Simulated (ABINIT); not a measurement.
**Several settings converged on InSb (R3m, 2 atoms in the cell)**

```
InSb
1.0
    0.00000     3.23028     3.23028
    3.23028     0.00000     3.23028
    3.23028     3.23028     0.00000
In Sb
1 1
Direct
  0.00447   0.00447   0.00447
  0.25000   0.25000   0.25000
```

Base method: LDA (PW92), PAW (JTH v2.0 LDA PAW) (plane waves; ABINIT).

Base settings: pseudos = [In.LDA_PW-JTH.xml, Sb.LDA_PW-JTH.xml]; ecut = 544 eV; pawecutdg = 1088 eV; pawxcdev = 0; ixc = 7; occopt = 3; tsmear = 0.00036749 Ha; ngkpt = 3 3 3; nshiftk = 1; shiftk = 0 0 0.

The count of work is k-points × plane waves × bands × iterations; it is no time. 

**The k-point mesh**

The second cell is the first with its lattice scaled by 0.98.

Only quantities that move along the ladder and can be compared are tabulated.

```tsv
ngkpt	free energy less the last step's (meV/atom)	energy of the compressed cell less the first (meV/atom)	pressure (GPa)	largest difference of a force vector from the last step's (eV/Å)	count of work / last
2 2 2	1002.91	104.83	6.07	0.270	0.0093
3 3 3	248.30	36.96	0.98	0.069	0.026
7 7 7	5.58	16.19	-0.60	0.004	0.19
8 8 8	2.59	16.07	-0.62	0.002	0.28
10 10 10	0.64	15.87	-0.63	0.001	0.50
13 13 13	0.00	15.75	-0.63	0.000	1.0
```

Coarsest ngkpt that holds the forces within 0.01 eV/Å of the last step, with all finer ones: 7 7 7, at 0.19 of the last step's count of work; the step before is off by 0.069 eV/Å.

Coarsest ngkpt that holds the energy of the compressed cell less the first within 2 meV/atom of the last step, with all finer ones: 7 7 7, at 0.19 of the last step's count of work; the step before is off by 21 meV/atom.

Coarsest ngkpt that holds the free energy within 2 meV/atom of the last step, with all finer ones: 10 10 10; the step before is off by 2.6 meV/atom.

The energy difference between the two cells stays within 1 meV/atom of the last step's from 7 7 7 on, the total only from 10 10 10 on: much of the error is common to both cells and cancels.

**The k-point mesh at a smearing width of 0.05 eV**

In this ladder: tsmear = 0.00183747 Ha.

The second cell is the first with its lattice scaled by 0.98.

Only quantities that move along the ladder and can be compared are tabulated.

```tsv
ngkpt	free energy less the last step's (meV/atom)	energy of the compressed cell less the first (meV/atom)	pressure (GPa)	largest difference of a force vector from the last step's (eV/Å)	count of work / last
3 3 3	246.15	36.81	0.98	0.061	0.031
5 5 5	28.88	18.15	-0.45	0.012	0.11
7 7 7	5.37	16.18	-0.60	0.003	0.25
8 8 8	2.42	16.07	-0.61	0.002	0.34
12 12 12	0.00	15.78	-0.63	0.000	1.0
```

Coarsest ngkpt that holds the energy of the compressed cell less the first within 1 meV/atom of the last step, with all finer ones: 7 7 7, at 0.25 of the last step's count of work; the step before is off by 2.4 meV/atom.

Coarsest ngkpt that holds the pressure within 0.2 GPa of the last step, with all finer ones: 5 5 5, at 0.11 of the last step's count of work; the step before is off by 1.6 GPa.

State of the free energy at the end of the ladder: still drifting one way, by 5.4 meV/atom over the last two steps, so the last step is no safe reference.

**The SCF threshold**

In this ladder: tolvrs = default.

The mesh stays at the base's, so the ladder's end is converged at best in this setting alone.

Only quantities that move along the ladder and can be compared are tabulated.

```csv
toldfe,pressure (GPa),largest difference of a force vector from the last step's (eV/Å),count of work / last
0.0037 Ha,-3.33,0.012,0.19
3.7e-05 Ha,1.21,0.000,0.26
3.7e-07 Ha,0.99,0.000,0.29
3.7e-09 Ha,0.98,0.000,0.35
3.7e-12 Ha,0.98,0.000,0.45
3.7e-14 Ha,0.98,0.000,1.0
```

Coarsest toldfe that holds the pressure within 0.5 GPa of the last step, with all finer ones: 3.7e-05 Ha, at 0.26 of the last step's count of work; the step before is off by 4.3 GPa.

Coarsest toldfe that holds the forces within 0.01 eV/Å of the last step, with all finer ones: 3.7e-05 Ha, at 0.26 of the last step's count of work; the step before is off by 0.012 eV/Å.

On the base run: the starting cell has typed, rounded lattice constants, without a prior relaxation at this level. Its lattice was rescaled by up to half a per cent. One atom was moved a little off its site on purpose. The run gives no clean gap (levels at the Fermi energy touch, overlap or are partly filled at this smearing), which alone does not show that the compound is a metal. Without a gap this mesh is coarse (it stands for a supercell whose shortest vector is 14 Å).
